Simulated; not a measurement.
Cost and result by functional for the adsorption energy of SiH3 on the 1x1 (110) surface of bcc Mo, one in a 2x2 cell, started at the site 'bridge Mo-Mo (span 2.7 Å)', in the program (plane waves, PAW). Single points on the PBE structure, on one kind of machine; costs are rough ratios of the slab run's core time (references not counted) to the cheapest single point. r2SCAN's cost holds its higher cutoff (500 against 420 eV). Differences are taken against r2SCAN for comparison alone: no measured value is at hand, so the table doesn't rank accuracy.

Model: 20-atom slab, 6.5 Å thick at the start under the adsorbate (thin: gaps and levels are the slab's own), 6x6x1 mesh, Fermi-Dirac 0.1 eV, dipole correction, 8 atoms held, the rest relaxed; no symmetry held; no spin, no spin-orbit, no U, no dispersion correction. At the end it is bonded to 3 Mo. The relaxation moved one atom by 2.5 Å and lowered the energy by 1.5 eV, so the SiH3 may have lost hydrogen to the surface: the energies are those of this end structure, not surely of intact SiH3. In PBE it is, or lies within 0.03 eV of, the lowest of the starts that converged. These notes are the PBE run's. Adsorption energies are against SiH4(g) − ½ H2(g). A negative adsorption energy means that the adsorbate is more stable on the surface than in its reference.

| functional | relative cost | adsorption energy (eV) | less r2SCAN (eV) |
|---|---|---|---|
| RPBE | 1 | -1.69 | 0.57 |
| r2SCAN | 2 | -2.26 | 0.00 |
| PBE (the relaxed run's value) | – | -2.07 | 0.18 |

The values span 0.57 eV, while the single points' costs differ by a factor of roughly 2. Differences are of unrounded values.

The program is a first-principles code.
